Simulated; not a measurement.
We consider cubic perovskite KZnF₃, described by PBEsol (plane waves, PAW).

Run with plane-wave cutoff 560 eV, 6×6×6 k mesh, perturbation theory, scalar-relativistic PAW data made under PBE.

The cell has the measured lattice: a = 4.055 Å, b = 4.055 Å, c = 4.055 Å, α = 90.00°, β = 90.00°, γ = 90.00°.

**Question.** Predict the electronic dielectric constant ε∞ and dielectric constant ε0 (ions relaxed).

**Answer.** 
- electronic dielectric constant ε∞ = 2.43
- dielectric constant ε0 (ions relaxed) = 9.99

Measured, for comparison: high-frequency dielectric constant 2.17, static dielectric constant 8.6 (room temperature, not corrected to a static lattice; as tabulated in Dubrovin et al. (2021), arXiv:2110.13026). Computed (rounded) less measured: high-frequency dielectric constant +12 %, static dielectric constant +16 %.

Note: the cell isn't this level's own, so it is under some stress, which shifts stiffness and frequencies.

It cost very roughly 9 core-minutes of CPU time.

The program is an electronic-structure code.
